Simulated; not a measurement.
Effect of isotropic strain +0.82 % on CdTe

The parent structure is CdTe in the rock salt structure (space group Fm-3m, No. 225; a = 6.024 Å; a model cell; relaxed with 0.1 eV smearing).

Perturbation: every lattice vector is stretched by 0.82 %, atoms relaxed at fixed cell.

Method: PBE-D3(BJ), no SOC. k-mesh 17×17×17 (Γ-centred); smearing 0.1 eV (Fermi–Dirac).

* **Volume per atom**: 28.00 Å³ (base 27.32 Å³)
* **Space group**: Fm-3m (No. 225) (base Fm-3m (No. 225))
* **Shortest interatomic distance**: 3.037 Å (base 3.012 Å)
* **Energy relative to the base (free energy F)**: +2.7 meV/atom
* **Pressure**: -1.3 GPa (base 0.0 GPa)
* **Band gap**: zero (base zero)

Cost of the whole job for the changed cell (relaxation, final SCF and bands): very roughly 26 core-seconds.

Whether these cells are dynamically stable was not tested. The base started in Pnma and relaxed to Fm-3m at this level. The final runs are not spin-polarised. This is not the structure that CdTe has at room temperature and ambient pressure.
